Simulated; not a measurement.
**KTaO3: response to strain**

Base system: KTaO$_{3}$ in the cubic perovskite structure (space group Pm-3m, No. 221; a = 4.024 Å). Axes: x, y, z lie along the cube axes.

Strains are applied to the cell and any free atomic positions relax; under biaxial strain the out-of-plane vector relaxes too.

The values are results of Kohn–Sham DFT with the PBE functional, run with PAW and 420 eV plane waves, scalar-relativistic without spin-orbit coupling, not measurements.

Notes on the quantities. energy relative to the base: free energy F.

```json
[
 {"variant": "base", "band gap": "2.16 eV", "out-of-plane strain": "–", "energy relative to the base": "0 meV/atom", "shortest interatomic distance": "2.012 Å", "hole mass": "–"},
 {"variant": "biaxial strain +0.50 %, plane normal [111], relaxed out of plane", "band gap": "2.13 eV", "out-of-plane strain": "-0.38 %", "energy relative to the base": "+0.7 meV/atom", "shortest interatomic distance": "2.016 Å", "hole mass": "–"},
 {"variant": "biaxial strain +1.00 %, plane normal [111], relaxed out of plane", "band gap": "2.09 eV", "out-of-plane strain": "-0.75 %", "energy relative to the base": "+2.8 meV/atom", "shortest interatomic distance": "2.021 Å", "hole mass": "2.4 mₑ out of plane, 1.3 mₑ in plane (at R)"},
 {"variant": "biaxial strain +1.50 %, plane normal [111], relaxed out of plane", "band gap": "2.05 eV", "out-of-plane strain": "-1.11 %", "energy relative to the base": "+6.3 meV/atom", "shortest interatomic distance": "2.025 Å", "hole mass": "2.4 mₑ out of plane, 1.3 mₑ in plane (at R)"},
 {"variant": "biaxial strain +2.00 %, plane normal [111], relaxed out of plane", "band gap": "(withheld)", "out-of-plane strain": "(withheld)", "energy relative to the base": "(withheld)", "shortest interatomic distance": "(withheld)", "hole mass": "2.4 mₑ out of plane, 1.3 mₑ in plane (at R)"},
 {"variant": "biaxial strain +2.50 %, plane normal [111], relaxed out of plane", "band gap": "1.96 eV", "out-of-plane strain": "-1.81 %", "energy relative to the base": "+17 meV/atom", "shortest interatomic distance": "2.034 Å", "hole mass": "2.4 mₑ out of plane, 1.4 mₑ in plane (at R)"}
]
```

Q: Complete the table.

A: 
- biaxial strain +2.00 %, plane normal [111], relaxed out of plane, band gap: 2.01 eV
- biaxial strain +2.00 %, plane normal [111], relaxed out of plane, out-of-plane strain: -1.46 %
- biaxial strain +2.00 %, plane normal [111], relaxed out of plane, energy relative to the base: +11 meV/atom
- biaxial strain +2.00 %, plane normal [111], relaxed out of plane, shortest interatomic distance: 2.029 Å

Spin-orbit coupling, missing from the scalar runs, can matter with Ta. Effective masses come from finite differences of ±0.01 Å⁻¹. Whether these cells are dynamically stable was not tested.
